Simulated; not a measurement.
**A self-consistent single point of LaH3 (Fm-3m, 4 atoms in the cell) with the unnamed code**

Computed with LDA (PW92), PAW files made with PBE (plane waves; the unnamed code).

This input was run:

Unnamed-code input:
```yaml
# LaH3
crystal:
  lattice:
    - [0.00000000, 2.84416000, 2.84416000]
    - [2.84416000, 0.00000000, 2.84416000]
    - [2.84416000, 2.84416000, 0.00000000]
  atoms:
    - { symbol: La, position_ang: [0.00000000, 0.00000000, 0.00000000] }
    - { symbol: H, position_ang: [2.84416000, 2.84416000, 2.84416000] }
    - { symbol: H, position_ang: [4.26624000, 4.26624000, 4.26624000] }
    - { symbol: H, position_ang: [1.42208000, 1.42208000, 1.42208000] }
kpoints:
  mp_grid: { grid: [10, 10, 10] }
hamiltonian:
  xc: lda
  pseudopotentials: { paw: { folder: ./paw }, kind: paw }
scf:
  occupations: { method: gaussian, width: 0.272 }
output:
  forces: true
  eigenvalues: true
  stress: true
```

Log, with long lists cut:

```
WARN basis.ecutwfc = 420 eV, the default
Pseudopotentials: kind: paw
Pseudopotential: La, paw, valence charge 11
Pseudopotential: H, paw, valence charge 1
Crystal: 4 atoms, lattice volume = 46.014 Å³
Basis set: ecut = 420 eV, 893 PW (Γ)
Bands: 11, of which v1, the nominal top of the filled ones, is band 7 counted from 1 (6 counted from 0)
Symmetry: 48 space group operations
Space group: Fm-3m (ITA 225), of the structure as read, at distance tolerance 3.6e-5 Å
k-points: 47 of 1000
PAW frozen core: La, regenerated for the run's functional, and the local potential with it
Initial density: superposition of atomic densities (chi_scale 0.1, normalization cell, long waves kept (reshape's long-wave potential 0.00 eV rms))
Initial wavefunctions: pseudopotential atomic-orbital guess
Eigensolver: davidson
Functional: x = slater, c = lda
SCF iter   1: F=—  HF=-6126.106068 eV  |F-HF|=—  |Δ(HF+E_count)|=         —  Δρ=5.47e-2  dr2=1.54e0  ethr=3.10e-3  ⟨swp⟩=3.3  Hψ=2230  notcnv=0
all-band conjugate gradients solve this SCF's bands
preconditioner: auto → none
SCF iter   2: F=—  HF=-6125.603425 eV  |F-HF|=—  |Δ(HF+E_count)|=   5.03e-1  Δρ=1.14e-2  dr2=6.53e-2  ethr=3.10e-3  ⟨swp⟩=3.1  Hψ=1522  notcnv=0
SCF iter   3: F=—  HF=-6125.581226 eV  |F-HF|=—  |Δ(HF+E_count)|=   2.22e-2  Δρ=5.02e-3  dr2=1.02e-2  ethr=4.66e-4  ⟨swp⟩=2.5  Hψ=990  notcnv=0
SCF iter   4: F=—  HF=-6125.579169 eV  |F-HF|=—  |Δ(HF+E_count)|=   2.06e-3  Δρ=1.18e-3  dr2=2.91e-4  ethr=7.31e-5  ⟨swp⟩=2.0  Hψ=692  notcnv=0
SCF iter   5: F=—  HF=-6125.579176 eV  |F-HF|=—  |Δ(HF+E_count)|=   6.74e-6  Δρ=2.18e-4  dr2=1.50e-5  ethr=2.08e-6  ⟨swp⟩=2.8  Hψ=880  notcnv=0
SCF iter   6: F=—  HF=-6125.579175 eV  |F-HF|=—  |Δ(HF+E_count)|=   1.04e-6  Δρ=1.30e-5  dr2=2.83e-8  ethr=7.14e-10  ⟨swp⟩=6.0  Hψ=3354  notcnv=0
SCF iter   7: F=-6125.579175 eV  HF=-6125.579175 eV  |F-HF|=2.33e-9  |Δ(HF+E_count)|=   1.19e-8  Δρ=2.23e-6  dr2=2.68e-9  ethr=2.02e-10  ⟨swp⟩=2.0  Hψ=1678  notcnv=0
SCF 1 converged in 7 iterations: F = -6125.579175 eV  dr2 = 2.68e-9
SCF converged after 7 iterations
Free energy (F): -6125.579175 eV
Harris-Foulkes:  -6125.579175 eV  (|F-HF|=2.33e-9)
Internal energy: -6125.572795 eV  (E = F + TS)
E sigma→0 (E₀):  -6125.575985 eV
Entropy (-TS):   -0.006380 eV (-1.595 meV/atom)
Fermi energy:    9.524432 eV
--- Per-component energies (eV) ---
  E_band       = -60.739263
  E_kinetic    = 221.236257
  E_local      = -333.072577  (includes V_loc(G=0)·N_el)
  E_nonlocal   = 93.016392
  E_hartree    = 107.724915
  E_xc         = -167.191409
  E_vxc        = -177.893030  (∫ρ·V_xc dr)
  E_paw        = -5246.190518  (= ΣΔE_a)
  E_vpaw       = -79.472939  (= ΣTr[D̂ρ^β])
  E_aug_tail   = -0.002230  (compensation charges beyond the density's cutoff)
  E_ewald      = -801.415451
  E_core_change = 0.321826  (= ΣΔE_core)
  E_smearing   = -0.006380  (= −TS)
  E_closure    = 0.000000  (closes the sum)
  Σ components = -6125.579175   (vs F -6125.579175, Δ=0.00e0)
--- Forces (eV/Å), atoms counted from 1 ---
  atom   1  La     0.00000000    -0.00000000    -0.00000000
   [... zero for the other atoms too ...]
  max |Σ_I F_I| component: 8.67e-19 eV/Å
--- Stress (GPa, compression-positive) ---
       -8.543717       0.000000       0.000000
        0.000000      -8.543717       0.000000
        0.000000      -0.000000      -8.543717
  P = ⅓ Tr σ = -8.5437 GPa (-85.437 kbar)
  The stress holds the Pulay correction. Without it, at fixed plane waves, as pw.x and ABINIT print it: P = -8.6250 GPa
--- Band table (eV; the first three rows and the last of 47) ---
  k-point 0: bands = ["-23.8942", "-7.1349", "-7.1349", "-7.1349", "1.7712", "6.8177", "9.8790", "9.8790", "9.8790", "10.0946", "10.5781"]
  k-point 1: bands = ["-23.8851", "-7.2393", "-7.1452", "-7.1452", "1.9991", "6.4798", "9.4940", "9.9411", "9.9411", "10.2805", "10.5699"]
  k-point 2: bands = ["-23.8611", "-7.4976", "-7.1721", "-7.1721", "2.5898", "5.9019", "8.7011", "10.0199", "10.0199", "10.5642", "10.5642"]
  k-point 46: bands = ["-23.7658", "-7.8462", "-7.6561", "-7.4528", "4.9941", "4.9998", "5.6599", "9.9996", "10.6569", "10.6778", "10.9117"]
```

The run converged in 7 iterations.

The starting cell comes from a database of computed structures (which also holds hypothetical and non-ambient phases and stackings), without a prior relaxation at this level. Its lattice was rescaled by a random factor within 2.5 % of one. With a pressure of about -9 GPa the cell is away from its equilibrium volume at this level. The unnamed code's pressure includes its estimate of the finite-basis (Pulay) stress.
